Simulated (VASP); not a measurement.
**Cu3Au: transverse stress against strain**

Cu3Au (L1_2, Pm-3m, 12.805 Å³/atom and stress up to 0.07 GPa in the relaxed cell, cube axes along x, y and z) under a strain ε along a cube axis (axis z), the other axes held. PBEsol in VASP (plane waves, PAW), 480 eV, 12×12×12 Γ-centred mesh, Methfessel-Paxton smearing 0.10 eV; ions are relaxed, or left where forces stay under 0.02 eV/Å, within the symmetry of each cell. Stress is positive for a compressed cell.

Here s stands for strain and y for stress xx.

```
strain (%)  stress xx (GPa)
----------  ---------------
-1.50                  2.36
-1.00                  1.51
-0.50                  0.74
0.00                   0.07
0.50                  -0.69
1.00                  -1.36
1.50                  -2.08
3.00                      ?
```

Task: Using a straight line, estimate the missing y at s = 3.00 from the other rows, showing the fit.

Result: Means: s 0, y 0.079. About the means, the sum of products is -10.245 and the sum of squares of s is 7.0000; the slope is their ratio. Least squares gives y = 0.079 - 1.4636·s. Residuals (row less fit): 0.086, -0.033, -0.071, -0.009, -0.037, 0.025, 0.036; standard error 0.058 (degrees of freedom: 5). The slope gives the elastic constant C12 = about 150 GPa. At the withheld row, y = 0.079 - 1.4636 × 3.0 = -4.312 GPa. The calculation gives -3.98 GPa, 0.332 GPa above the prediction (5.2 % of the range of y in the table). The row lies outside the fitted rows, so this is an extrapolation. From the scatter of the fitted rows alone, a prediction at this place has a standard error of 0.090 GPa, so the miss is 3.7 times that.

A polynomial of degree 2 through the 12 other runs of the series gives -3.94 there, so most of the miss is curvature that the fit leaves out. In a metal these values are sensitive to mesh and smearing; energies are taken to zero smearing, stresses follow the free energy. Spin-orbit coupling is left out, which can shift these values for the heavy elements here. Rows are the converged runs of the series near zero and its far end, less any whose ions stayed unrelaxed beside relaxed ones; series whose fitted rows scatter by over a few per cent of the range, as at a crossing or softening among them, aren't shown in this form. Most that stay on the fit to the last digits aren't either.
